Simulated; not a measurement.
A thermal frame of free sheet of monolayer 1T PtSe2, cell Pt16Se32, with vacuum along z. These are PBE, large-core Se (plane waves, PAW) values and carry that method's errors.

```json
{
  "plane_wave_cutoff": "420 eV",
  "k-points": "Γ only",
  "spin": "not polarised; no spin-orbit coupling"
}
```

A check of the k-sampling: on the last frame of the same run a denser mesh moved the PBE, large-core Se forces by 0.029 eV/Å rms and the free energy by -17 meV/atom.

```xyz
48
Lattice="14.9934 0.0000 0.0000 -7.4967 12.9846 0.0000 0.0000 0.0000 15.6159" Properties=species:S:1:pos:R:3:forces:R:3 pbc="T T T"
Se    0.1758    2.4297    9.3576  -0.431   0.134  -0.190
Se    1.8380    1.3032    6.6885   0.658   0.074   0.119
Pt    0.0921    0.2426    8.1303  -0.556  -0.274  -0.308
Se   -1.9326    5.5454    9.2815   1.569  -0.151   0.086
Se    0.0287    4.4448    6.6288   1.081   0.406   0.054
Pt   -1.7744    3.3835    7.9167   0.118   0.897   0.868
Se   -3.7026    8.9767    9.1224   0.419  -0.352   0.581
Se   -1.7810    7.7718    6.6241   0.568  -0.212   0.048
Pt   -3.5868    6.6809    7.9617  -1.391   1.091  -0.730
Se   -5.4247   12.2176    9.3226  -0.577  -0.585  -0.008
Se   -3.7601   11.0417    6.5142   0.691   0.320   0.369
Pt   -5.5855   10.0802    7.9120   0.489  -0.546   0.471
Se    3.9556    2.3218    9.3196  -0.552   0.097  -0.315
Se    5.7457    1.3325    6.6532   0.079   0.130   0.042
Pt    3.8416    0.2129    7.9131   0.107   0.373  -0.463
Se    2.0211    5.5723    9.4135  -0.012   0.237  -1.252
Se    3.8193    4.5626    6.6659   0.741  -0.750  -0.359
Pt    2.0589    3.4610    7.9739  -1.099  -0.346   0.578
Se    0.1834    8.7190    9.2102  -0.810   0.785   0.051
Se    1.9621    7.7075    6.5605   0.009  -0.269   0.295
Pt    0.1168    6.6277    7.9452  -0.447  -0.468   0.045
Se   -1.8188   12.0795    9.1793   0.378   0.076   0.126
Se    0.2026   11.0527    6.5229  -0.784  -0.186   0.554
Pt   -1.7611    9.9507    7.8918   0.031  -0.138  -0.549
Se    7.6318    2.3707    9.3269  -0.009  -0.269   0.210
Se    9.4396    1.3983    6.6892   0.338  -0.358   0.519
Pt    7.6002    0.1863    7.9632   0.009   0.273  -0.072
Se    5.7169    5.5949    9.3448   0.048   0.818  -0.273
Se    7.6382    4.6715    6.8150   0.283  -1.012  -0.267
Pt    5.7506    3.4965    8.0465   0.244  -0.460  -0.764
Se    3.8018    8.8322    9.2311   0.397  -0.496   0.133
Se    5.8300    7.7852    6.6059  -0.237  -0.027   0.723
Pt    3.8645    6.6490    7.8785   0.082   1.062   1.174
Se    1.9350   11.9535    9.2386  -0.325   0.630   0.373
Se    3.8811   11.0595    6.7458   0.129  -0.576  -0.311
Pt    1.9459    9.8644    7.8974   0.737   0.220  -0.432
Se   11.4345    2.3861    9.2908   0.033  -0.605   0.903
Se   13.2131    1.2524    6.7664  -0.076  -0.760  -0.280
Pt   11.2769    0.1892    8.0611   0.682  -0.017  -0.404
Se    9.5543    5.6606    9.3360   0.003   0.272   0.427
Se   11.3386    4.5316    6.5873  -0.045  -0.186   0.712
Pt    9.5913    3.4624    8.1679  -1.555   0.532  -1.998
Se    7.7043    8.9217    9.4448  -0.227   0.024  -0.726
Se    9.5186    7.8978    6.6798  -0.460  -0.526  -0.081
Pt    7.6633    6.7537    8.0626  -0.043   0.275   0.332
Se    5.6136   12.0002    9.3894   0.471   0.599   0.071
Se    7.4624   11.1470    6.6766   0.471  -0.090   0.401
Pt    5.7987    9.9005    8.0577  -1.230   0.333  -0.485
```

At which temperature was this frame sampled?
A. 300 K
B. 180 K
C. 100 K
D. 510 K

A, 300 K. The rms force component is 0.56 eV/Å.
